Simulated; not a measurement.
Lowest of 9 computed structures of the (111) face of germanium against the chemical potentials of H and Cl, with its surface energy in J/m². Each slab's bottom is built like the top and closed by H; its share is half the symmetric H-closed slab's excess energy. Atoms count from the bulk crystal, ½ H2 and ½ Cl2 at 0 K; no zero-point or thermal terms; pairings within the small cells named, not the largest reconstructions. Small differences also carry the error of unlike k-meshes. Structures: A: no caps; B: one Cl, on a one-bond Ge at depth 0.0 Å; C: Cl on 3 of 4 dangling bonds, none on a one-bond Ge at depth 0.0 Å; D: Cl on every dangling bond; E: H on every dangling bond; F: Cl on a one-bond Ge at depth 0.0 Å, H on the other 3 dangling bonds.

These are PBE (plane waves to 420 eV, PAW) values and carry that method's errors.

```
Δμ(H) (eV)  Δμ(Cl) = -2.6 eV  Δμ(Cl) = -2.2 eV  Δμ(Cl) = -1.9 eV  Δμ(Cl) = -1.6 eV  Δμ(Cl) = -1.3 eV
----------  ----------------  ----------------  ----------------  ----------------  ----------------
-1.6                  A 1.07               ___            C 0.84            D 0.51            D 0.18
-1.3                  A 1.07            B 0.99               ___            D 0.51            D 0.18
-1.0                  A 1.07               ___            C 0.84               ___            D 0.18
-0.7                  E 1.05            B 0.99            C 0.84            D 0.51            D 0.18
-0.4                  E 0.72            E 0.72            F 0.72               ___            D 0.18
```

Task: What belongs in the gaps?

Result: 
- -1.6, Δμ(Cl) = -2.2 eV: B 0.99
- -1.3, Δμ(Cl) = -1.9 eV: C 0.84
- -1.0, Δμ(Cl) = -2.2 eV: B 0.99
- -1.0, Δμ(Cl) = -1.6 eV: D 0.51
- -0.4, Δμ(Cl) = -1.6 eV: D 0.51
